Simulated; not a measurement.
**A computed series for InP: response to strain**

Base system: InP in the zinc blende structure (space group F-43m, No. 216; a = 5.960 Å). Axes: x, y, z lie along the cube axes.

Strains are applied to the cell and any free atomic positions relax; under biaxial strain the out-of-plane vector relaxes too.

Method: PBE (PAW, no SOC).

```tsv
biaxial strain, plane normal [111], relaxed out of plane (%)	out-of-plane strain (%)
-2.5	1.45
-2.08	1.19
-1.67	?
-1.25	0.70
-0.83	0.46
-0.42	0.23
0	0.00
```

Q: Fit ε⊥ = −νε + γε² (strains in %) to the rows shown and predict the withheld row.

A: Least squares on the printed values gives ν = 0.54 (the biaxial Poisson response) and γ = 0.016 (largest residual 0.00 %); this predicts 0.95 %, and the run gives 0.95 %, in agreement.

No phonon test of stability was made.
